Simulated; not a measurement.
A periodic model of liquid or glassy (it is in mid-quench) alumina (Al42O63): The frame is taken from the quench, at a set temperature of 2175 K (mean kinetic temperature of the ramp that ends there 2084 K), run with the CHGNet potential and a short-range wall. O atoms were pushed apart under 1.9 Å during the dynamics, to hinder bonds among them. The volume is set by the preparation, not predicted. It is a model cell: composition and starting density were chosen by hand, and all elements were melted together. The stretch lasted under a few ps.

```xyz
105
Lattice="10.3725 0.0000 0.0000 0.0000 10.3725 0.0000 0.0000 0.0000 10.3725" Properties=species:S:1:pos:R:3 pbc="T T T"
Al     8.1456     1.4555     7.0167
Al     7.5688     8.6605     8.2390
Al     1.1241     4.8504     6.4159
Al     8.8615     4.0585     5.7484
Al     0.5487     1.7239     6.1869
Al     4.0252     9.9824     2.0199
Al     1.9483     8.3719     2.8722
Al     5.9535     4.0945     1.1396
Al     7.3818     3.2451     9.4686
Al    10.2553     5.8078     1.2415
Al     1.9329     7.9511     6.0984
Al     6.0323     3.6942     6.5529
Al     6.9031     8.8670     3.1887
Al     3.4977     5.7978     7.5827
Al     6.7293     0.4778     0.6483
Al     4.8811     7.0936     3.4306
Al     4.7456     8.1190     6.1344
Al     2.7950    10.2651     7.5919
Al     5.6868     5.9693     9.0274
Al     6.8178     5.0106     3.6498
Al     3.3113     2.8438     7.2049
Al     4.0956     2.3872     9.9962
Al     9.3545     3.1538     1.2250
Al    10.2703     9.9624     7.5591
Al     9.0044     8.6950     2.0140
Al     8.3257     6.0343     8.2547
Al     0.6585     3.6552     3.5023
Al     0.4444     7.1274     8.5282
Al     6.0189     1.9653     3.0454
Al     3.4622     3.0197     2.3788
Al     1.5257     4.2921     9.1428
Al     3.3599     5.3352     4.5010
Al    10.2803     9.4320     4.4026
Al     7.8783     7.1444     4.8875
Al     2.4778     6.9563     0.3162
Al     2.8133     0.8823     4.5635
Al     4.9739     8.4778     9.3060
Al    10.3015     1.5568     9.5071
Al     1.6917     9.4617    10.3505
Al     5.8861     0.7304     5.7250
Al     7.0027     6.9851     0.6781
Al     1.2652     0.9469     1.9504
O      6.8826     6.6854     2.4318
O      9.0722     8.2040     4.1457
O      0.4960     0.5308     0.4845
O      5.0402     5.3897     4.1447
O      8.3747     5.5936     4.5936
O      2.6994     8.5361     1.2485
O      5.9657     7.7908     4.6056
O      9.1664     8.7295     8.5782
O      4.7401     9.9438     5.2753
O      0.1246     9.7894     2.4142
O      5.6972     5.7178     0.5223
O      9.1845     2.2947     5.6828
O      4.1347     6.4736     6.0896
O      3.3376     3.8396     8.7896
O      1.0133     7.9003     9.9774
O      2.5866     0.0851     2.9823
O      6.9377     3.8256     5.1274
O     10.1615     0.1013     5.7947
O      5.8646     2.6525    10.1056
O      5.0920     8.8753     2.5161
O      2.8336     4.1199     6.1994
O      9.4363     1.0804     8.1031
O      0.2571     3.1514    10.2050
O      8.0765     1.4513     0.2815
O      6.5341     3.6734     2.7217
O      1.3586     1.7879     4.3108
O      7.1429     4.8894     9.0089
O      3.2564     7.4041     3.3913
O      2.4894     4.2240     3.3772
O      0.0578     2.1456     2.2384
O      6.9510     7.3507     9.4659
O      1.5972     6.2871     5.6326
O      5.0384     2.1511     6.3711
O      2.5220     1.0496     6.3366
O      1.6320     8.7728     4.5941
O      5.3490     1.0112     1.4837
O      3.1965     8.6350     7.0309
O      9.5160     6.3690     9.4708
O      1.2561     0.1566     8.6241
O      7.3674    10.3229     6.8215
O      8.6123     7.2285     1.1904
O      1.8180     6.0045     8.2963
O      3.5489     1.4115     8.6737
O      7.3706     3.0814     7.7512
O      3.9862     6.8039     9.1974
O      7.0343     1.0012     4.2031
O      9.7340     5.1932     7.1961
O      5.2223     5.0592     7.5477
O      7.5856     9.7474     1.8381
O      0.6085     8.2765     7.0343
O      8.0370     7.1214     6.9668
O      8.0208     4.1170     1.1528
O      0.2111     4.1321     4.9904
O      0.9336     3.2855     7.4502
O      2.4615     1.9039     1.1727
O      4.1990     3.6856     1.0323
O      4.2451     2.0533     3.6128
O      5.7511     8.4657     7.5743
O      1.7081     5.3118     0.5002
O      6.5263     9.6116     9.7656
O      0.2685     7.4263     2.0717
O      3.4525     9.3573     9.4298
O     10.0639     4.6049     2.3093
```

Level of theory: PBE, scalar-relativistic without spin-orbit coupling (plane waves to 420 eV, PAW). Sampling: the zone centre alone; Fermi-Dirac width 0.1 eV; no spin polarisation.

Task: What static pressure (without the ions' kinetic part) does the frame have on this sampling and cutoff?

Result: 44.0 kbar

Task: Which atoms bear the largest forces, and how large is the r.m.s. force component?

Result: Al25 (6.73 eV/Å along [0.95, -0.20, -0.24]), Al10 (6.13 eV/Å along [0.05, 0.93, -0.37]), O43 (5.92 eV/Å along [-0.59, 0.10, 0.80]), Al24 (5.71 eV/Å along [-0.30, -0.92, 0.25]), Al18 (5.65 eV/Å along [0.31, 0.14, 0.94]), O94 (5.19 eV/Å along [-0.56, 0.15, -0.81]), O86 (5.15 eV/Å along [0.14, -0.73, -0.67]), Al34 (4.88 eV/Å along [0.10, 0.08, 0.99]). The r.m.s. component is 1.88 eV/Å.
